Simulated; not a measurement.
This concerns the strain energy of MgSe, cell A over cell B. The value is E(A) − E(B), in meV per atom.

A: MgSe (wurtzite, P6₃mc), 4 atoms in the cell, strained: lattice held at the given values; this is a cell whose start was taken from, or built on, an entry of a structure database, and that this text hasn't matched to a measured one, k-point mesh 8×8×5 on the run's own vectors.
```
MgSe
1.0
    4.39033     0.00000     0.00000
   -2.19516     3.80214     0.00000
    0.00000     0.00000     6.68039
Mg Se
2 2
Cartesian
  2.19516   1.26738   3.28775
  0.00000   2.53476   6.62794
  2.19516   1.26738   5.89779
  0.00000   2.53476   2.55759
```

B: MgSe (wurtzite, P6₃mc), 4 atoms in the cell, strained: lattice held at the given values; this is a cell whose start was taken from, or built on, an entry of a structure database, and that this text hasn't matched to a measured one, k-point mesh 8×8×5 on the run's own vectors.
```xyz
4
Lattice="4.2215 0.0000 0.0000 -2.1107 3.6559 0.0000 0.0000 0.0000 6.8167" Properties=species:S:1:pos:R:3 pbc="T T T"
Mg     2.1107     1.2186     3.3960
Mg     0.0000     2.4373     6.8044
Se     2.1107     1.2186     5.9770
Se     0.0000     2.4373     2.5686
```

Plane-wave PAW calculations with the program, its default PAW set, cutoff 420 eV, 500 eV for r2SCAN. The structures are at rest with PBE, within the held lattices; other levels are single points on them. HSE06 runs on coarser k-point meshes, mended by the PBE difference between the two meshes. Neutral cells; Fermi-Dirac smearing of at most 0.05 eV in the solids, energies taken to zero width. The lattices are those relaxed with PBE or held as stated, so at other levels the solids can be strained, which adds to the spread. A dispersion term (D3(BJ), or D4 for r2SCAN) was computed beside these levels and is taken off wherever the name lacks it. The PAW files were made for PBE and serve at the other functionals too. Space groups of crystals are read within 0.01 Å. Static lattices, no vibrational contributions.

Levels: PBE, PBE+D3(BJ), RPBE, r2SCAN, r2SCAN+D4, HSE06.

### Question
Say for each level which of the two is the more stable.

### Answer
MgSe (wurtzite, P6₃mc) (B): PBE (10), PBE+D3(BJ) (28), r2SCAN (22), r2SCAN+D4 (27), HSE06 (20); MgSe (wurtzite, P6₃mc) (A): RPBE (-5) (values in meV/atom; within 2 meV/atom of zero counts as too close to call). The levels shown span 33 meV/atom, from RPBE (-5) to PBE+D3(BJ) (28). They disagree on the sign.
